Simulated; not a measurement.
Start from InAs in the zinc blende structure (space group F-43m, No. 216; a = 6.186 Å).

The other end (x = 1) is AlAs in the zinc blende structure (space group F-43m, No. 216): 23.50 Å³/atom, gap 1.50 eV.

Calculations: PBE/PAW, no spin-orbit coupling.

For the base:

The volume per atom comes out as 29.59 Å³.

One thing is altered: a fraction x = 0.75 of the In sites is given to Al, ordered in a cell of 8 atoms (starting symmetry Pmm2) and fully relaxed.

Starting cell:

```xyz
8
Lattice="0.0000 -2.9249 -2.9249 -5.8497 0.0000 0.0000 0.0000 5.8497 -5.8497" Properties=species:S:1:pos:R:3 pbc="T T T"
As    -1.4624    -1.4624    -1.4624
As    -4.3873     4.3873    -4.3873
As    -1.4624     1.4624    -4.3873
As    -4.3873     1.4624    -1.4624
Al     0.0000     0.0000     0.0000
Al    -2.9249     2.9249    -5.8497
Al     0.0000     2.9249    -2.9249
In    -2.9249     0.0000    -2.9249
```

**Question.** What happens to the gap character?

**Answer.** The gap character (in this cell's own zone, which can be folded) comes out as direct at Γ.

**Question.** What happens to the volume per atom?

**Answer.** The volume per atom falls by 4.75 Å³ (29.59 Å³ → 24.84 Å³).

Each cell is one ordered arrangement of few atoms, which overstates ordering effects compared with a random alloy. No phonon test of stability was made. The final runs are not spin-polarised. k-point labels follow each cell's own Brillouin zone.
